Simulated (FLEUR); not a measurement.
**A short convergence ladder for Gd (P-3m1, 2 atoms in the cell)**

```xyz
2
Lattice="1.8204 -3.1531 0.0000 1.8204 3.1531 0.0000 0.0000 0.0000 5.7973" Properties=species:S:1:pos:R:3 pbc="T T T"
Gd     1.8204     1.0510     1.4993
Gd     1.8204    -1.0510     4.3480
```
Moments meant for the start (each program seeds them in its own way; μB, in the order of the atoms Gd Gd): 7.0 7.0.

Base method: PBE, all-electron FLAPW (FLEUR), scalar-relativistic valence.

Base settings: Kmax = 3.8 1/bohr; GmaxXC = 15.2 1/bohr; xcFunctional = pbe; jspins = 2; l_soc = F; mode = hist; fermiSmearingEnergy = 0.00367493 Htr; mesh (inpgen div1-3) = 5 5 3; inpgen gamma flag = false; Gmax = 15.2 1/bohr.

**The k-point mesh**

Moved along: kpt_gamma.

The second cell is the first with its lattice scaled by 0.98.

Only quantities that move along the ladder and can be compared are tabulated.

| kpt_div | free energy less the last step's (meV/atom) | energy of the compressed cell less the first (meV/atom) | largest difference of a force vector from the last step's (eV/Å) | net moment (μB/atom) |
|---|---|---|---|---|
| 2 2 1 | -750.03 | -103.91 | 0.097 | 7.073 |
| 3 3 2 | 1.67 | -0.18 | 0.056 | 7.737 |
| 5 5 3 | -7.59 | 23.02 | 0.014 | 7.601 |
| 6 6 4 | 0.00 | 19.56 | 0.000 | 7.605 |

Coarsest kpt_div that holds the free energy within 5 meV/atom: not settled: the last two steps still differ by 7.6 meV/atom, over half the tolerance, so the ladder does not show it.

Coarsest kpt_div that holds the energy of the compressed cell less the first within 2 meV/atom: not settled: the last two steps still differ by 3.5 meV/atom, over half the tolerance, so the ladder does not show it.

Coarsest kpt_div that holds the forces within 0.02 eV/Å: not settled: the last two steps still differ by 0.014 eV/Å, over half the tolerance, so the ladder does not show it.

On the base run: the starting cell has typed, rounded lattice constants, without a prior relaxation at this level. Its lattice was rescaled by up to half a per cent. One atom was moved a little off its site on purpose. The magnetic order is the one reached from the typed start; others were not searched systematically. With U or open f shells several self-consistent states can exist. The f electrons are in the valence without U or exact exchange, which can misplace them near the Fermi level. Spin-orbit terms, which matter for f shells, are left out. Values depend on the basis (sphere radii, cutoffs, local orbitals), which need not be converged.
